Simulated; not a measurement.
Start from KNbO3 (space group P4mm, No. 99).

```xyz
5
Lattice="3.9920 0.0000 0.0000 0.0000 3.9920 0.0000 0.0000 0.0000 4.2285" Properties=species:S:1:pos:R:3 pbc="T T T"
Nb     1.9960     1.9960     1.9410
K      0.0000     0.0000     3.9808
O      1.9960     1.9960     3.7732
O      1.9960     0.0000     1.7195
O      0.0000     1.9960     1.7195
```

Cartesian axes are those of the cell as printed.

All numbers come from PBE (plane waves to 420 eV, PAW, scalar-relativistic without spin-orbit coupling), earlier PAW set.

It is then changed as follows: uniaxial strain ε_yy = +1.43 %, all other strain components held at zero, atoms relaxed at fixed cell.

Task: Predict the stress tensor and what it implies for the stiffness.

Result: Stress of the strained cell less that of the base (GPa, compression positive):
```
  -1.13    0.00    0.00
   0.00   -4.39    0.00
   0.00    0.00   -0.83
```

Then −Δσ_ii/ε with ε = 0.0143 gives secant stiffness values (nonlinear terms included at this strain): C22 ≈ 307 GPa, C12 ≈ 79 GPa and C23 ≈ 58 GPa.

Stability against distortions was not tested. This is not the structure that KNbO3 has at room temperature and ambient pressure.

The program is a code for electronic structure.
